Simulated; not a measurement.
An unnamed-code run: HfO2 with a change (uniaxial strain ε_zz = −3.00 %); Kohn–Sham DFT with the PBE functional, run in the unnamed code with PAW and 420 eV plane waves, no spin-orbit coupling.

Input:

Unnamed-code input:
```yaml
crystal:
  lattice:
    - [0, 2.5487789183, 2.4723155508]
    - [2.5487789183, 0, 2.4723155508]
    - [2.5487789183, 2.5487789183, 0]
  atoms:
    - { symbol: Hf, position: [0, 0, 0] }
    - { symbol: O, position: [0.25, 0.25, 0.25] }
    - { symbol: O, position: [0.75, 0.75, 0.75] }
basis: { ecutwfc: 420, ecutrho_ratio: 4, xc_grid: 2, fft_grid_basis: typed }
kpoints: { mp_grid: { grid: [11, 11, 11] } }
hamiltonian:
  xc: pbe
  dispersion: none
  pseudopotentials: { kind: paw }
scf: { occupations: { method: fermi_dirac, width: 0.05 }, convergence: { dr2_threshold: 0.0000000003 } }
relax: { f_tol: 0.005, max_steps: 50 }
output: { forces: true, stress: true }
checkpoint: { write: state.ck, write_every: 1000 }
```

Output:

```
Relaxation: its limit of steps is 50 (relax.max_steps)
WARN dft: RAYON_NUM_THREADS=1 ignored (pool sized by the plan → 1); use --threads N
Pseudopotentials: kind: paw
Pseudopotential: Hf, paw, valence charge 26
Pseudopotential: O, paw, valence charge 6
Functional definition: PBE
Crystal: 3 atoms, lattice volume = 32.122 Å³
Basis set: ecut = 420 eV, 629 PW (Γ), exchange–correlation on 48×48×50 points (8 copies of the dense FFT grid, shifted against one another)
Bands: 23, of which v1, the nominal top of the filled ones, is band 19 counted from 1 (18 counted from 0)
Symmetry: 16 space group operations
Space group: I4/mmm (ITA 139), of the structure as read, at distance tolerance 3.2e-5 Å
k-points: 126 of 1331
Initial density: superposition of atomic densities (neutral atoms: chi_scale 0, normalization atom), corrected by the library's trained network
Initial wavefunctions: pseudopotential atomic-orbital guess
Eigensolver: davidson
Functional: x = pbe(κ = 0.804, μ = 0.2195149727645171), c = pbe(β = 0.06672455060314922)
SCF iter   1: F=—  HF=-16861.356001 eV  |F-HF|=—  |Δ(HF+E_count)|=         —  Δρ=2.58e-3  dr2=1.52e-3  ethr=1.77e-3  ⟨swp⟩=4.6  Hψ=10646  notcnv=0
all-band conjugate gradients solve this SCF's bands
preconditioner: auto → none
SCF iter   2: F=—  HF=-16861.356965 eV  |F-HF|=—  |Δ(HF+E_count)|=   9.65e-4  Δρ=1.89e-3  dr2=7.69e-4  ethr=4.00e-6  ⟨swp⟩=2.0  Hψ=5891  notcnv=0
SCF iter   3: F=—  HF=-16861.356904 eV  |F-HF|=—  |Δ(HF+E_count)|=   6.16e-5  Δρ=7.48e-4  dr2=7.28e-5  ethr=2.02e-6  ⟨swp⟩=2.0  Hψ=4436  notcnv=0
SCF iter   4: F=—  HF=-16861.357092 eV  |F-HF|=—  |Δ(HF+E_count)|=   1.88e-4  Δρ=9.48e-5  dr2=1.99e-6  ethr=1.92e-7  ⟨swp⟩=2.0  Hψ=4863  notcnv=0
SCF iter   5: F=—  HF=-16861.357090 eV  |F-HF|=—  |Δ(HF+E_count)|=   1.33e-6  Δρ=5.17e-5  dr2=5.62e-7  ethr=5.24e-9  ⟨swp⟩=2.1  Hψ=5159  notcnv=0
SCF iter   6: F=—  HF=-16861.357090 eV  |F-HF|=—  |Δ(HF+E_count)|=   6.98e-8  Δρ=2.21e-5  dr2=7.37e-8  ethr=1.48e-9  ⟨swp⟩=3.0  Hψ=5455  notcnv=0
SCF iter   7: F=—  HF=-16861.357090 eV  |F-HF|=—  |Δ(HF+E_count)|=   3.12e-8  Δρ=4.98e-6  dr2=6.75e-9  ethr=1.94e-10  ⟨swp⟩=2.0  Hψ=4705  notcnv=0
SCF iter   8: F=—  HF=-16861.357090 eV  |F-HF|=—  |Δ(HF+E_count)|=   1.28e-9  Δρ=1.83e-6  dr2=8.48e-10  ethr=1.78e-11  ⟨swp⟩=2.0  Hψ=3342  notcnv=0
SCF iter   9: F=-16861.357090 eV  HF=-16861.357090 eV  |F-HF|=3.64e-12  |Δ(HF+E_count)|=  1.96e-10  Δρ=1.61e-7  dr2=5.99e-12  ethr=1.00e-12  ⟨swp⟩=4.4  Hψ=10852  notcnv=0
SCF 1 converged in 9 iterations: F = -16861.357090 eV  dr2 = 5.99e-12
relax step   1: F+E_penalty+E_count = -16861.35709024 eV  Δ(F+E_penalty+E_count) = +0.000e0 eV  max|allowed force component| = 1.965e-19 eV/Å  Δτ_max = 0.0000 Å  (9 SCF iters, accepted)
the relaxation is at rest under the 16 symmetry operations that the run kept from its start: a minimum is not shown …
SCF converged after 9 iterations
Free energy (F): -16861.357090 eV
Harris-Foulkes:  -16861.357090 eV  (|F-HF|=3.64e-12)
Internal energy: -16861.357090 eV  (E = F + TS)
E sigma→0 (E₀):  -16861.357090 eV
Fermi energy:    18.333820 eV
--- Per-component energies (eV) ---
  E_band       = 65.629125
  E_kinetic    = 773.663334
  E_local      = -5693.798506  (includes V_loc(G=0)·N_el)
  E_nonlocal   = -1147.028360
  E_hartree    = 2616.915119
  E_xc         = -448.355060
  E_vxc        = -455.639665  (∫ρ·V_xc dr)
  E_paw        = -7243.079276  (= ΣΔE_a)
  E_vpaw       = 1354.597219  (= ΣTr[D̂ρ^β])
  E_aug_tail   = 0.004978  (compensation charges beyond the density's cutoff)
  E_ewald      = -5719.679319
  E_smearing   = -0.000000  (= −TS)
  E_closure    = 0.000000  (closes the sum)
  Σ components = -16861.357090   (vs F -16861.357090, Δ=0.00e0)
  [band-id]    e_kinetic+e_local+e_nonlocal+2·e_hartree+e_vxc+e_vpaw+e_augmentation_tail = 65.629239   (vs E_band 65.629125, Δ=1.14e-4)
--- Forces (eV/Å), atoms counted from 1 ---
  atom   1  Hf     0.00000000     0.00000000     0.00000000
  atom   2  O      0.00000000     0.00000000     0.00000000
  atom   3  O     -0.00000000     0.00000000     0.00000000
  max |Σ_I F_I| component: 1.26e-29 eV/Å
--- Stress (GPa, compression-positive) ---
        3.286737       0.000000       0.000000
        0.000000       3.286737       0.000000
        0.000000       0.000000      17.510164
  P = ⅓ Tr σ = 8.0279 GPa (80.279 kbar)
  The stress holds the Pulay correction. Without it, at fixed plane waves, as pw.x and ABINIT print it: P = 7.1222 GPa
  The stress includes an estimate of the error left by incomplete SCF convergence (largest component -0.0000 GPa).
--- Band table ---
  band table: none
--- Relaxed structure (1 steps of the walk, 1 accepted, 0 SCFs on fresh bases) ---
  F+E_penalty+E_count = -16861.35709024 eV   max|allowed force component| = 1.965e-19 eV/Å
  atoms:
    - { symbol: Hf, position: [0.0, 0.0, 0.0] }
    - { symbol: O, position: [0.25, 0.25, 0.2500000000000001] }
    - { symbol: O, position: [0.75, 0.75, 0.7500000000000002] }
```

With Hf present, leaving out spin-orbit coupling can change the band edges. No phonon test of stability was made. The cell was made from HfO₂ in the fluorite structure (space group Fm-3m, No. 225) by this change: uniaxial strain ε_zz = −3.00 %. This is not the structure that HfO2 has at room temperature and ambient pressure.
